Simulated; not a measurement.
Step 1 of the relaxation of O interstitial in fcc Al, charge 0: positions (Å) and forces (eV/Å). The numbers are results of PBE, PAW (plane waves to 420 eV), not measurements. 4×4×4 shifted k-points, no spin polarisation. The relaxation began from host sites. No random moves were made, so the site's symmetry is held. Other starts of this defect can end lower.

```
109
Lattice="12.1259 0.0000 0.0000 0.0000 12.1259 0.0000 0.0000 0.0000 12.1259" Properties=species:S:1:pos:R:3:forces:R:3 pbc="T T T"
Al     0.0000     0.0000     0.0000    0.0000    0.0000   -1.0566
Al     0.0000     2.0210     2.0210    0.0000    1.0566    0.0000
Al     2.0210     0.0000     2.0210    1.0566    0.0000    0.0000
Al     2.0210     2.0210     0.0000   -0.0807   -0.0807    0.0807
Al     0.0000     0.0000     4.0420    0.0000    0.0000    1.0566
Al     0.0000     2.0210     6.0629    0.0000    0.0149    0.0247
Al     2.0210     0.0000     6.0629    0.0149    0.0000    0.0247
Al     2.0210     2.0210     4.0420   -0.0807   -0.0807   -0.0807
Al     0.0000     0.0000     8.0839    0.0000    0.0000    0.0000
Al     0.0000     2.0210    10.1049    0.0000    0.0149   -0.0247
Al     2.0210     0.0000    10.1049    0.0149    0.0000   -0.0247
Al     2.0210     2.0210     8.0839    0.0008    0.0008    0.0000
Al     0.0000     4.0420     0.0000    0.0000    0.0247   -0.0149
Al     0.0000     6.0629     2.0210    0.0000    0.0000    0.0000
Al     2.0210     4.0420     2.0210    0.0149    0.0247    0.0000
Al     2.0210     6.0629     0.0000    0.0008    0.0000   -0.0008
Al     0.0000     4.0420     4.0420    0.0000    0.0247    0.0149
Al     0.0000     6.0629     6.0629    0.0000    0.0000   -0.0232
Al     2.0210     4.0420     6.0629   -0.0050   -0.0193   -0.0193
Al     2.0210     6.0629     4.0420    0.0008    0.0000    0.0008
Al     0.0000     4.0420     8.0839    0.0000   -0.0232    0.0000
Al     0.0000     6.0629    10.1049    0.0000    0.0000    0.0232
Al     2.0210     4.0420    10.1049   -0.0050   -0.0193    0.0193
Al     2.0210     6.0629     8.0839    0.0085    0.0000    0.0000
Al     0.0000     8.0839     0.0000    0.0000   -0.0247   -0.0149
Al     0.0000    10.1049     2.0210    0.0000   -1.0566    0.0000
Al     2.0210     8.0839     2.0210    0.0149   -0.0247    0.0000
Al     2.0210    10.1049     0.0000   -0.0807    0.0807    0.0807
Al     0.0000     8.0839     4.0420    0.0000   -0.0247    0.0149
Al     0.0000    10.1049     6.0629    0.0000   -0.0149    0.0247
Al     2.0210     8.0839     6.0629   -0.0050    0.0193   -0.0193
Al     2.0210    10.1049     4.0420   -0.0807    0.0807   -0.0807
Al     0.0000     8.0839     8.0839    0.0000    0.0232    0.0000
Al     0.0000    10.1049    10.1049    0.0000   -0.0149   -0.0247
Al     2.0210     8.0839    10.1049   -0.0050    0.0193    0.0193
Al     2.0210    10.1049     8.0839    0.0008   -0.0008    0.0000
Al     4.0420     0.0000     0.0000    0.0247    0.0000   -0.0149
Al     4.0420     2.0210     2.0210    0.0247    0.0149    0.0000
Al     6.0629     0.0000     2.0210    0.0000    0.0000    0.0000
Al     6.0629     2.0210     0.0000    0.0000    0.0008   -0.0008
Al     4.0420     0.0000     4.0420    0.0247    0.0000    0.0149
Al     4.0420     2.0210     6.0629   -0.0193   -0.0050   -0.0193
Al     6.0629     0.0000     6.0629    0.0000    0.0000   -0.0232
Al     6.0629     2.0210     4.0420    0.0000    0.0008    0.0008
Al     4.0420     0.0000     8.0839   -0.0232    0.0000    0.0000
Al     4.0420     2.0210    10.1049   -0.0193   -0.0050    0.0193
Al     6.0629     0.0000    10.1049    0.0000    0.0000    0.0232
Al     6.0629     2.0210     8.0839    0.0000    0.0085    0.0000
Al     4.0420     4.0420     0.0000   -0.0193   -0.0193    0.0050
Al     4.0420     6.0629     2.0210   -0.0232    0.0000    0.0000
Al     6.0629     4.0420     2.0210    0.0000   -0.0232    0.0000
Al     6.0629     6.0629     0.0000    0.0000    0.0000   -0.0085
Al     4.0420     4.0420     4.0420   -0.0193   -0.0193   -0.0050
Al     4.0420     6.0629     6.0629    0.0171    0.0000    0.0171
Al     6.0629     4.0420     6.0629    0.0000    0.0171    0.0171
Al     6.0629     6.0629     4.0420    0.0000    0.0000    0.0085
Al     4.0420     4.0420     8.0839    0.0171    0.0171    0.0000
Al     4.0420     6.0629    10.1049    0.0171    0.0000   -0.0171
Al     6.0629     4.0420    10.1049    0.0000    0.0171   -0.0171
Al     6.0629     6.0629     8.0839    0.0000    0.0000    0.0000
Al     4.0420     8.0839     0.0000   -0.0193    0.0193    0.0050
Al     4.0420    10.1049     2.0210    0.0247   -0.0149    0.0000
Al     6.0629     8.0839     2.0210    0.0000    0.0232    0.0000
Al     6.0629    10.1049     0.0000    0.0000   -0.0008   -0.0008
Al     4.0420     8.0839     4.0420   -0.0193    0.0193   -0.0050
Al     4.0420    10.1049     6.0629   -0.0193    0.0050   -0.0193
Al     6.0629     8.0839     6.0629    0.0000   -0.0171    0.0171
Al     6.0629    10.1049     4.0420    0.0000   -0.0008    0.0008
Al     4.0420     8.0839     8.0839    0.0171   -0.0171    0.0000
Al     4.0420    10.1049    10.1049   -0.0193    0.0050    0.0193
Al     6.0629     8.0839    10.1049    0.0000   -0.0171   -0.0171
Al     6.0629    10.1049     8.0839    0.0000   -0.0085    0.0000
Al     8.0839     0.0000     0.0000   -0.0247    0.0000   -0.0149
Al     8.0839     2.0210     2.0210   -0.0247    0.0149    0.0000
Al    10.1049     0.0000     2.0210   -1.0566    0.0000    0.0000
Al    10.1049     2.0210     0.0000    0.0807   -0.0807    0.0807
Al     8.0839     0.0000     4.0420   -0.0247    0.0000    0.0149
Al     8.0839     2.0210     6.0629    0.0193   -0.0050   -0.0193
Al    10.1049     0.0000     6.0629   -0.0149    0.0000    0.0247
Al    10.1049     2.0210     4.0420    0.0807   -0.0807   -0.0807
Al     8.0839     0.0000     8.0839    0.0232    0.0000    0.0000
Al     8.0839     2.0210    10.1049    0.0193   -0.0050    0.0193
Al    10.1049     0.0000    10.1049   -0.0149    0.0000   -0.0247
Al    10.1049     2.0210     8.0839   -0.0008    0.0008    0.0000
Al     8.0839     4.0420     0.0000    0.0193   -0.0193    0.0050
Al     8.0839     6.0629     2.0210    0.0232    0.0000    0.0000
Al    10.1049     4.0420     2.0210   -0.0149    0.0247    0.0000
Al    10.1049     6.0629     0.0000   -0.0008    0.0000   -0.0008
Al     8.0839     4.0420     4.0420    0.0193   -0.0193   -0.0050
Al     8.0839     6.0629     6.0629   -0.0171    0.0000    0.0171
Al    10.1049     4.0420     6.0629    0.0050   -0.0193   -0.0193
Al    10.1049     6.0629     4.0420   -0.0008    0.0000    0.0008
Al     8.0839     4.0420     8.0839   -0.0171    0.0171    0.0000
Al     8.0839     6.0629    10.1049   -0.0171    0.0000   -0.0171
Al    10.1049     4.0420    10.1049    0.0050   -0.0193    0.0193
Al    10.1049     6.0629     8.0839   -0.0085    0.0000    0.0000
Al     8.0839     8.0839     0.0000    0.0193    0.0193    0.0050
Al     8.0839    10.1049     2.0210   -0.0247   -0.0149    0.0000
Al    10.1049     8.0839     2.0210   -0.0149   -0.0247    0.0000
Al    10.1049    10.1049     0.0000    0.0807    0.0807    0.0807
Al     8.0839     8.0839     4.0420    0.0193    0.0193   -0.0050
Al     8.0839    10.1049     6.0629    0.0193    0.0050   -0.0193
Al    10.1049     8.0839     6.0629    0.0050    0.0193   -0.0193
Al    10.1049    10.1049     4.0420    0.0807    0.0807   -0.0807
Al     8.0839     8.0839     8.0839   -0.0171   -0.0171    0.0000
Al     8.0839    10.1049    10.1049    0.0193    0.0050    0.0193
Al    10.1049     8.0839    10.1049    0.0050    0.0193    0.0193
Al    10.1049    10.1049     8.0839   -0.0008   -0.0008    0.0000
O      0.0000     0.0000     2.0210    0.0000    0.0000    0.0000
```

The cell's energy here lies 0.29 eV above the relaxed end, reached after 4 steps.
